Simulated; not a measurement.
Start from AlP in the zinc blende structure (space group F-43m, No. 216; a = 5.4783 Å).

Level of theory: plane-wave PAW DFT at the r2SCAN level (unnamed code 500 eV), scalar-relativistic without spin-orbit coupling, earlier PAW set.

For the base:

The band gap comes out as 1.93 eV, the gap character is indirect, Γ → X and the hole mass is 0.22, 0.54, 0.54 mₑ (at Γ). The density is 2.34 g/cm³.

Modification: In takes the place of Al on all its sites, then cell and atoms are relaxed.

Tabulated Pauling electronegativity and covalent radius: Al 1.61, 1.21 Å; In 1.78, 1.42 Å.

Q: What does the calculation give for the band gap after the change?

A: The band gap decreases by 0.903 eV (1.93 eV → 1.02 eV).

Q: What happens to the gap character?

A: The gap character becomes direct at Γ (base: indirect, Γ → X).

Q: What does the calculation give for the hole mass after the change?

A: The hole mass (degenerate bands, along [100]) becomes 0.072, 0.44, 0.44 mₑ (at Γ) (base: 0.22, 0.54, 0.54 mₑ (at Γ)).

Q: How does this affect the density?

A: The density grows by 2.36 g/cm³ (2.34 g/cm³ → 4.70 g/cm³).

Effective masses come from finite differences of ±0.01 Å⁻¹. Semilocal Kohn–Sham gaps tend to fall short of experiment. No phonon test of stability was made.
